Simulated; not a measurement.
The parent structure is an 8-atom supercell of W in the bcc (W type) structure (space group Im-3m, No. 229; a = 3.184 Å) at its relaxed geometry.

Calculations: PBE (PAW, no spin-orbit coupling), earlier PAW set.

One neutral defect a cell, atoms relaxed at fixed cell.

One change was made to it. Results:

The largest displacement of a host atom from its site in the perfect cell comes out as 0.07 Å; the pressure goes up by 11.5 GPa (-0.2 GPa → 11.3 GPa).

### Question
Which of these changes matches the shifts?
A) I on a W site
B) W interstitial (started 1.68 Å from the nearest host atom)
C) Li interstitial (started 1.59 Å from the nearest host atom)
D) Ir on a W site

### Answer
A, I on a W site. For comparison, the pressure in the other runs: Ir on a W site gives -2.0 GPa; Li interstitial (started 1.59 Å from the nearest host atom) gives 24.9 GPa; W interstitial (started 1.68 Å from the nearest host atom) gives 77.3 GPa.

The cell is small, so the values are those of an ordered compound at a high defect concentration; dilute-limit values will differ. All final runs are without spin polarisation.
